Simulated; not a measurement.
Level of theory: PBE (plane waves to 420 eV, PAW).

Planar average of the electrostatic potential across the slab, in eV from the Fermi level, for F on the 1x1 (001) (indexed on the two-atom tetragonal cell) surface of TiAl (cut with top plane Ti), one in a 2x2 cell, started at the site 'hollow Ti-Ti-Ti-Ti over Al at depth 1.9 Å':

(z (Å), V (eV)): (5.44, 4.39); (5.73, 4.38); (6.02, 4.38); (6.30, 4.36); (6.59, 4.34); (6.88, 4.29); (7.16, 4.21); (7.45, 4.05); (7.73, 3.77); (8.02, 3.27); (8.31, 2.40); (8.59, 0.92); (8.88, -1.77); (9.17, -6.33); (9.45, -10.13); (9.74, -11.61); (10.03, -10.60); (10.31, -7.40); (10.60, -3.65); (10.89, -3.05); (11.17, -4.86); (11.46, -5.58); (11.74, -5.66); (12.03, -5.51); (12.32, -4.37); (12.60, -2.33); (12.89, -3.00); (13.18, -6.82); (13.46, -10.24); (13.75, -11.47); (14.04, -10.25); (14.32, -6.82); (14.61, -2.96); (14.90, -2.22); (15.18, -4.26); (15.47, -5.50); (15.76, -5.67); (16.04, -5.58); (16.33, -4.86); (16.61, -2.97); (16.90, -3.18); (17.19, -6.86); (17.47, -10.35); (17.76, -11.73); (18.05, -10.69); (18.33, -7.66); (18.62, -4.06); (18.91, -1.52); (19.19, 0.45); (19.48, 2.36); (19.77, 3.33); (20.05, 3.67); (20.34, 3.82); (20.62, 3.90); (20.91, 3.94); (21.20, 3.96); (21.48, 3.97); (21.77, 3.98); (22.06, 3.98); (22.34, 3.98); (22.63, 3.98); (22.92, 3.98); (23.20, 3.98)

Model: 21-atom slab, 7.9 Å thick at the start under the adsorbate (thin: gaps and levels are the slab's own), 5x5x1 mesh, Fermi-Dirac 0.1 eV, dipole correction, 8 atoms held, the rest relaxed; start symmetry kept, larger cells not searched; no spin, no spin-orbit, no U, no dispersion correction. At the end it is bonded to 4 Ti. In PBE this state lies 0.07 eV over the lowest of the starts that converged ('bridge Ti-Ti (span 2.8 Å)').

Q: The surface cell has an area of 31.93 Å². What dipole along the normal does the step between the two vacuum levels imply?

A: the top vacuum level lies 0.41 eV below the bottom one; p = −ε₀ A ΔV (ε₀ = 0.005526 e/(V·Å)) gives 0.07 e·Å a cell.
